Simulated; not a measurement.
## Worked sum: formation energy of the neutral V_C in NbC (rock salt, Fm-3m)

Subject: the formation energy of the neutral V_C in NbC (rock salt, Fm-3m). Reaction: 8 NbC (rock salt) → cell A + C (graphite).

A: a supercell of 16 sites of NbC (rock salt, Fm-3m) with one empty C site amid 6 Nb; spin state with PBE: run without spin.

Setting: static, neutral cells (PAW) whose structures rest at the PBE+D3(BJ) level. The program runs with its PAW set soft_1. Other levels take these structures. The lattices are those relaxed with PBE+D3(BJ), so at other levels the solids can be strained, which adds to the spread. The cell is small for its defects, so this is an ordered compound on the host's lattice rather than an isolated defect. The value holds for the reservoirs listed; other chemical potentials shift it. Cell A has symmetry Fm-3m and got no random move, so less symmetric positions, which may lie lower, weren't tried.

Total energies of the cells in eV, at zero smearing width. They compare only within one column; the weights balance every element.

```json
[
 {"cell": "A: NbC:V_C", "atoms": "15", "weight": "+1", "PBE+D3(BJ)": "-38190.91768", "PBEsol": "-37700.06110"},
 {"cell": "C (graphite)", "atoms": "4", "weight": "+1/4", "PBE+D3(BJ)": "-1004.33947", "PBEsol": "-986.75952"},
 {"cell": "NbC (rock salt)", "atoms": "16", "weight": "−1", "PBE+D3(BJ)": "-38442.56296", "PBEsol": "-37947.26759"}
]
```

PBE+D3(BJ): (-38190.91768) + 1/4 × (-1004.33947) − (-38442.56296) = 0.560 eV.

PBEsol: (-37700.06110) + 1/4 × (-986.75952) − (-37947.26759) = 0.517 eV.

What follows from the PBE+D3(BJ) value: The value above is the C-rich limit, with C (graphite) as reservoir. The host forms with -0.59 eV/atom at this level, so before it gives way to its other element Δμ(C) can go down to -0.59 × 2 = -1.18 eV (other compounds may narrow the range). The defect releases 1 C, so the C-poor limit is 0.56 + 1 × (-1.18) = -0.62 eV. A negative value means that vacancies form of their own accord, so stoichiometric NbC gives way to a carbon-poor carbide before this limit is reached.

With the reservoirs of the reaction as written, and without entropy terms or charged states, the share of sites that hold the defect in equilibrium is exp(−0.56 eV/k_BT) = 1.5×10^-3 at 1000 K.
